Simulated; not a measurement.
Start from GaAgSe2 in the chalcopyrite structure (space group I-42d, No. 122; a = 5.9165 Å, c = 11.1030 Å).

Structures relaxed with Kohn–Sham DFT with the PBEsol functional, run with PAW and 420 eV plane waves, without spin-orbit coupling.

Base:

Simulated powder pattern, Cu Kα1, λ = 1.54056 Å (kinematic, ideal powder, no thermal factors, no anomalous dispersion; the 8 strongest lines at most, above 2 %, up to 2θ = 90°):

```csv
2θ (°),I/Imax (%),hkl
26.66,100,(112)
43.21,25,(220)
44.73,47,(204)
51.50,30,(312)
54.15,13,(116)
62.77,7.8,(400)
71.67,11,(316)
80.33,15,(424)
```

One thing is altered: every Se is replaced by S, then cell and atoms are relaxed.

After the change:

Simulated powder pattern, Cu Kα1, λ = 1.54056 Å (kinematic, ideal powder, no thermal factors, no anomalous dispersion; the 8 strongest lines at most, above 2 %, up to 2θ = 90°):

```
2θ (°)  d (Å)  I/Imax (%)    hkl
------  -----  ----------  -----
28.04   3.180         100  (112)
31.64   2.826          14  (200)
45.35   1.998          20  (220)
47.23   1.923          36  (204)
54.17   1.692          29  (312)
57.45   1.603          12  (116)
76.06   1.250          10  (316)
85.14   1.139          12  (424)
```

The indices refer to each structure's own conventional cell; one index is shown for lines that coincide.

No phonon test of stability was made.
